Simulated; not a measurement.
Results of PBEsol (PAW) for ZnS (P3m1, No. 156, 40 atoms in the cell; start mp-556732; a measured phase of this formula has another space group).

Settings: plane-wave cutoff 520 eV, 12×12×1 k mesh (along the axes of the cell as run), Fermi–Dirac smearing 0.01 eV, scalar-relativistic PAW data made under PBE.

Cell (relaxed at this level):

ZnS has the trigonal space group P3m1 (No. 156), Pearson symbol hP40. Cell: a = b = 3.786 Å, c = 61.892 Å, α = β = 90.00°, γ = 120.00°. Zn1 on 1b is surrounded by 4 S at 2.319 Å (tetrahedral). Zn2 on 1c is coordinated by 4 S at 2.319 Å (tetrahedral). Zn3 on 1b sees 4 S at 2.320–2.323 Å (tetrahedral). Zn4 on 1a has 4 S at 2.320–2.323 Å (tetrahedral). Zn5 on 1c is surrounded by 4 S at 2.318 Å (tetrahedral). Zn6 on 1c has 4 S at 2.319 Å (tetrahedral). Zn7 on 1c is coordinated by 4 S at 2.320–2.323 Å (tetrahedral). Zn8 on 1c has 4 S at 2.319 Å (tetrahedral). 32 further independent sites are not listed. (Neighbours: up to the widest gap in distance over summed covalent radii, below 1.35, at either atom; cation-cation and far metal-metal contacts left out.)

Problem. What does this level give for the band gap?

Solution. 
* **band gap**: 2.10 eV (on the SCF k mesh)

Note: the relaxation could not lower the start's symmetry, so the cell can be a saddle point above a distorted one.

Static lattice: no zero-point or thermal effects.

The result took about 50 core-minutes (a rough figure).

A start named mp-… is a Materials Project structure, which need not be a measured phase.
